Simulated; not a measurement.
We look at the formation energy of SiNF (P1) from the elements. Reaction: Si (diamond) + 1/2 F2 (gas) + 1/2 N2 (gas) → SiNF (P1). The sign is products less reactants. The value is per atom of the solid.

SiNF (P1), 9 atoms in the cell; this is a structure built by hand that this text hasn't matched to a measured one, k-point mesh 8×8×6 on the run's own vectors.
```xyz
9
Lattice="5.3645 0.6754 0.1067 3.2311 5.2036 0.0901 0.1618 0.1183 5.4484" Properties=species:S:1:pos:R:3 pbc="T T T"
Si     7.1455     3.0956     1.3823
Si     3.3593     3.1716     3.6940
Si     6.7819     5.8567     2.5987
N      2.4834     0.9471     1.3038
F      2.4411     3.3698     5.2156
N      4.0208     1.6774     3.6954
F      5.5862     3.1288     1.0680
F      4.3546     4.3865     3.9475
N      7.5334     4.2944     2.5966
```

Si (diamond, Fd-3m), 2 atoms in the cell, k-point mesh 10×10×10 on the run's own vectors. Conventional cell: a = 5.470 Å, b = 5.470 Å, c = 5.470 Å, α = 90.00°, β = 90.00°, γ = 90.00°.

An isolated F2 molecule (singlet) in a box of 11 × 11 × 13 Å.

An isolated N2 molecule (singlet) in a box of 11 × 11 × 13 Å.

All numbers come from an electronic-structure code, plane waves with PAW, the program's default PAW set, cutoff 420 eV, 500 eV for r2SCAN. The structures are at rest with PBE; other levels are single points on them. HSE06 runs on coarser k-point meshes, mended by the PBE difference between the two meshes. Neutral cells; Fermi-Dirac smearing of at most 0.05 eV in the solids, energies taken to zero width. The lattices are those relaxed with PBE, so at other levels the solids can be strained, which adds to the spread. A dispersion term (D3(BJ), or D4 for r2SCAN) was computed beside these levels and is taken off wherever the name lacks it. Nuclei at rest; no vibrational terms. No structure search was made; lower ones may exist.

Task: What value does HSE06 give?

Result: -1.65 eV/atom, for Si (diamond) + 1/2 F2 (gas) + 1/2 N2 (gas) → SiNF (P1).

Task: What do the other levels give, and how wide is the spread?

Result: 
```tsv
Level	value (eV/atom)	less HSE06
r2SCAN	-1.74	-0.09
```

The levels shown span 0.09 eV/atom, from r2SCAN (-1.74) to HSE06 (-1.65).
